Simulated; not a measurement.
BeSe (F-43m), PBEsol with spin-orbit coupling, rigid bands run with an electronic-structure code: N_c = 1.89e19 cm⁻³ at 300 K and an electron conductivity mass of 0.350 mₑ.

### Question
For 1e17 electrons per cm³ at 300 K, place the Fermi level, estimate the Seebeck coefficient of a parabolic band with constant τ, and give mobility and conductivity for τ = 50 fs.

### Answer
The level lies k_BT ln(N_c/n) = 0.136 eV below the conduction-band minimum. S ≈ −(k_B/e)[ln(N_c/n) + 5/2] = -667 μV/K, against -664 μV/K from the full bands (mean over directions). μ = eτ/m = 251 cm²/(V·s) and σ = neμ = 4.03 S/cm. τ is assumed, not computed.

Band transport and this doping are assumed; polarons and phonon drag are left out.
